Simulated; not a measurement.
One Al atom replaced by Si at boundaries of Al (fcc). One solute atom a bicrystal cell (high coverage: in the tilt cells the solutes repeat every 2.9 Å along the tilt axis), four sites within some 1.5 Å of a boundary against the site farthest from both (only 3.8 to 4.2 Å away, so not quite bulk); the lowest of the four is given, negative where the solute is drawn in.

Candidates: Σ17 (223) [1-10] symmetric tilt; Σ11 (113) [1-10] symmetric tilt; Σ3 (110) twist. Spin-orbit coupling is left out.

**Question.** Order them by segregation energy (lowest first) at the level the program with PBE.

**Answer.** Σ11 (113) [1-10] symmetric tilt (-0.14 eV), Σ17 (223) [1-10] symmetric tilt (-0.054 eV), Σ3 (110) twist (-0.017 eV)
